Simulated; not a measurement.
Cost and result by functional for the adsorption energy of OH on the 1x1 (101) surface of anatase TiO2 (cut with top plane O), one in a 2x1 cell, started at the site 'over Ti at depth 0.9 Å', in the program (plane waves, PAW). Single points on the PBE structure, on one kind of machine; costs are rough ratios of the slab run's core time (references not counted) to the cheapest single point. r2SCAN's cost holds its higher cutoff (500 against 420 eV). Differences are taken against r2SCAN for comparison alone: no measured value is at hand, so the table doesn't rank accuracy. The points keep PBE's geometry, so the relaxation of a polaron and the settling of charge on one site are left out.

Set-up: 38 atoms, 9.4 Å thick at the start under the adsorbate (thin: gaps and levels are the slab's own); mesh 3x4x1; 0.01 eV smearing; dipole correction on; 14 atoms held, the rest relaxed; no symmetry held; spin-polarised, ending with about 1.0 μB a cell; orders that need a larger cell were not tried, no spin-orbit, no U, no dispersion correction. At the end it is bonded to Ti. In PBE this state lies 0.06 eV over the lowest of the starts that converged ('top O #2'). These notes are the PBE run's. r2SCAN: The program's check for a lower electronic state was not made. Adsorption energies are against H2O(g) − ½ H2(g). A negative adsorption energy means that the adsorbate is more stable on the surface than in its reference.

```tsv
functional	relative cost	adsorption energy (eV)	less r2SCAN (eV)
RPBE	1	2.46	0.29
r2SCAN	2	2.17	0.00
PBE (the relaxed run's value)	–	2.35	0.18
```

The values span 0.29 eV, while the single points' costs differ by a factor of roughly 2. Differences are of unrounded values.

The program is a quantum-chemistry and plane-wave code.
